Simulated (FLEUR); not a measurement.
```
Re
1.0
    2.73873     0.00000     0.00000
   -1.36936     2.37181     0.00000
    0.00000     0.00000    16.70410
Re
4
Cartesian
  0.00000   0.00000  11.70410
  0.00000   0.00000   7.23470
  0.00000   1.58120   5.00000
  1.36936   0.79060   9.46940
```

Level of theory: PBE, all-electron FLAPW (FLEUR, film geometry), scalar-relativistic valence run with FLEUR.

The set-up and first iterations of a FLEUR log for a (001) slab of Re (cut from a hypothetical double-hcp parent of space group no. 194, not from rhenium's usual hcp phase; 4 atoms in the cell):

```
      Welcome to FLEUR        (www.flapw.de)
      MaX-Release 8.1          (www.max-centre.eu)

 ========== k-point set info ==========
 Selected k-point list: default-1
 k-point list type: mesh
 7 x 7 x 1
 Number of k points: 8

 ------------Calculation Setup---------------------------
           1           2           4           8
 Number of basis functions:          713
 Iteration:     1   Distance:      18.66164078 me/bohr^3
 Iteration:     2   Distance:      16.22041477 me/bohr^3
 Iteration:     3   Distance:      10.85121405 me/bohr^3
 Iteration:     4   Distance:       6.60020858 me/bohr^3
 Iteration:     5   Distance:       3.96662963 me/bohr^3
```

Problem. Will this run converge, and how will it end?

Solution. The run converged in 48 iterations. Convergence of the loop says nothing yet on basis, mesh or lower states. It ends on: total energy -1819680.9560 eV; Fermi level (on the code's own zero) -4.96 eV; largest force (vector length) 1.780 eV/Å. The log goes on:

```
   [... 39 lines left out ...]
 Iteration:    45   Distance:       0.00001687 me/bohr^3
 Iteration:    46   Distance:       0.00001367 me/bohr^3
 Iteration:    47   Distance:       0.00001056 me/bohr^3
 Iteration:    48   Distance:       0.00000769 me/bohr^3
 Reset of history
 Run finished successfully
 Stop message:
   Structural relaxation: new displacements generated

[file out, last iteration]
             iter=     49
[...]
          vacuum :                            -0.0215651695
 9990nmzxy=  100
 9992nmzdiff=  153
 9992nmzdiff=  153
          vacuum :                            -0.1172271748
          total density-effective poten   -1.1678264447E+05
          vacuum :                            -0.0808751234
          total charge density-energy d   -1.3329441397E+03
 Updated energy parameters for spin:           1
[...]
 fermi energy and band-weighting factors:

[...]
FERMIE:
          first approx. to ef    (T=0)  :  -0.182935 htr   (energy of the highest occ. eigenvalue)
          number of occ. states  (T=0)  :        242
          first approx. to seigv (T=0)  : -74.319785 htr
          sum of weights of occ. states :  30.040816
          sum of semicore charge        :   0.000000 e
   [... lines left out ...]
          total moment                 =     0.00000
 Direct bandgap for spin            1 :    1.5413095648309699E-002  Htr
 ---->    free energy=                    -66872.0417092237 htr
   [... lines left out ...]
                       FX_TOT= 0.000000 FY_TOT= 0.000000 FZ_TOT=-0.018454
 TOTAL FORCE FOR ATOM TYPE=  2  X=  0.000   Y=  0.000   Z= -2.111
                       FX_TOT= 0.000000 FY_TOT= 0.000000 FZ_TOT=-0.034619
 TOTAL FORCE FOR ATOM TYPE=  3  X=  2.588   Y= -1.494   Z= -6.334
                       FX_TOT= 0.000000 FY_TOT= 0.000000 FZ_TOT= 0.019017
 TOTAL FORCE FOR ATOM TYPE=  4  X= -2.588   Y=  1.494   Z=  2.111
                       FX_TOT= 0.000000 FY_TOT= 0.000000 FZ_TOT= 0.034091
```

For comparison: a first run was changed to give this one (fermiSmearingEnergy: 0.00999582 Htr → 0.00367493 Htr), and from it to this one the total energy falls by 8.6 meV/atom and the largest force goes from 1.629 to 1.780 eV/Å.

The starting cell comes from a database of computed structures (which also holds hypothetical and non-ambient phases and stackings), without a prior relaxation at this level. The slab is cut from that crystal, and its faces are unrelaxed. Its lattice was rescaled in the plane by a random factor within 2.5 % of one. Spin-orbit coupling is off. Spin polarisation is off. Values depend on the basis (sphere radii, cutoffs, local orbitals), which need not be converged. Forces in this geometry exceed 1 eV/Å. In the mode gauss the program leaves out the entropy term, so the energy that the log calls free is the internal energy, and the two runs are compared on that. The log's line on a gap gives a spacing of levels on this mesh, which the program prints for metals too.

FLEUR gives forces in its relaxation mode, with a further iteration, so its stop message speaks of a relaxation.

The run was DFT, PBE, all-electron FLAPW (FLEUR, film geometry), scalar-relativistic valence. Main settings of its input:

- Kmax = 4.4 1/bohr
- GmaxXC = 17.6 1/bohr
- xcFunctional = pbe
- jspins = 1
- l_soc = F
- mode = gauss
- fermiSmearingEnergy = 0.00367493 Htr
- mesh (inpgen div1-3) = 7 7 1
- inpgen gamma flag = false
- Gmax = 17.6 1/bohr
- numbands = 0
- maxIterBroyd = 15
